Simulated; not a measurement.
O on the 1x1 (100) surface of rock-salt TiC (cut with top plane C + Ti), one in a 2x2 cell, energies for each (37.6 Å²). Energies are against ½ O2(g), without zero-point or thermal terms; each row is named by its start.

The numbers are results of PBE (plane waves to 420 eV, PAW), not measurements.

Model: 33-atom slab, 6.6 Å thick at the start under the adsorbate (thin: gaps and levels are the slab's own), 5x5x1 mesh, Fermi-Dirac 0.1 eV, dipole correction, 16 atoms held, the rest relaxed; each run with such symmetry as its start has; spin where the adsorbate may keep a moment, no spin-orbit, no U, no dispersion correction.

A negative adsorption energy means that the adsorbate is more stable on the surface than in its reference. Heights count from the host atoms within 0.3 Å of the top one.

```csv
starting site,E_ads (eV),height (Å),nearest host atom (Å),bonded to,Δ work function (eV),lateral drift (Å),moment (μB)
top C,-1.93,1.28,C 1.32,C + 4 Ti,0.33,0.0,0.0
top Ti,0.05,1.92,Ti 1.68,Ti,2.27,0.0,0.0
hollow C-C-Ti-Ti,-0.97,1.13,C 1.91,2 Ti,0.22,0.0,–
bridge C-Ti (span 2.2 Å),-2.13,1.26,C 1.35,C + 3 Ti,0.24,0.5,–
```
